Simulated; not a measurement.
Take Cs2AgBiBr6 (space group Fm-3m, No. 225; a = 11.4791 Å) as the base. Axes: x, y, z lie along the cube axes.

Calculations: Kohn–Sham DFT with the PBE functional, run with PAW and 420 eV plane waves, spin-orbit coupling left out.

Perturbation: the cell is scaled by 0.9850 in all directions; the atoms relax in the strained cell.

Predict the stress tensor and what it implies for the stiffness.

Stress of the strained cell less that of the base (GPa, compression positive):
```
   1.06    0.00    0.00
   0.00    1.06    0.00
   0.00    0.00    1.06
```

Then B = −ΔP/(ΔV/V₀) with ΔV/V₀ = -0.0443 gives secant stiffness values (nonlinear terms included at this strain): B ≈ 24 GPa.

As a check, the harmonic strain energy −½ V₀ Δσ:ε is 5.6 meV/atom; the computed energy rise is 5.2 meV/atom.

Whether these cells are dynamically stable was not tested.
